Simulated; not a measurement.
Data:

```
CELL_PARAMETERS angstrom
      3.63482     0.00000     0.00000
     -1.81741     3.14785     0.00000
      0.00000     0.00000     5.60521
ATOMIC_POSITIONS crystal
  Zr 0.00000 0.00000 0.00000
  S  0.33333 0.66667 0.25961
  S  0.66667 0.33333 0.74039
```

No spin polarisation.

Calculations: plane-wave PAW DFT at the PBE-D3(BJ) level (unnamed code 420 eV), without spin-orbit coupling. Γ-centred 10×10×6 mesh, Fermi–Dirac width 0.05 eV.

Task: What is the computed smallest direct gap?

Result: 1.29 eV.

Task: Estimate the band gap.

Result: 0.55 eV.

Task: What is the computed hole mass?

Result: 0.20 mₑ along z, 3.0 mₑ across (at Γ).

The cells carry an imposed strain or load. Effective masses come from finite differences of ±0.01 Å⁻¹. Whether these cells are dynamically stable was not tested. The cell was made from ZrS2 in the CdI2 type structure (space group P-3m1, No. 164; layered, stacked along the Cartesian z axis) by this change: uniaxial strain ε_zz = −2.00 %.
